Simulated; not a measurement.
Migration barriers: Al vacancy in rhombohedral LaAlO3, charge state -3

Consider Al vacancy in rhombohedral LaAlO3, charge state -3. The numbers are results of PBE, PAW (plane waves to 420 eV), not measurements.

Cell of 120 host sites held at the relaxed PBE lattice; the Γ point alone; Fermi-Dirac width 0.01 eV, spin-restricted; finite-size errors left in. Energies are static. Spin-orbit coupling is left out. The charge state is imposed; whether it is stable for some Fermi level was not computed. Forms of the defect that were not tried may lie lower.

Barriers: single points on a 2×2×2 k-point mesh shifted by half a step along c at the bands' geometries (they differ from the bands' own by up to 0.16 eV, and are uncertain by about as much).

```tsv
Route	Start site over the lowest site run (eV)	Hop (Å)	Forward barrier (eV)	Backward barrier (eV)	Neighbours at the start	Neighbours at the saddle	Saddle order	Forward, on the band's own sampling (eV)
one Al atom jumps into the vacancy from a nearby Al site	0.00	3.94	6.58	6.58	O at 1.83, O at 1.88, O at 1.94, 3 O at 1.95 Å	O at 1.65, O at 1.82, O at 1.93, O at 1.97, O at 2.13 Å	not checked	6.42
```

Paths come from CI-NEB runs.  

The whole set of runs took around 2.0 core-hours (rough).
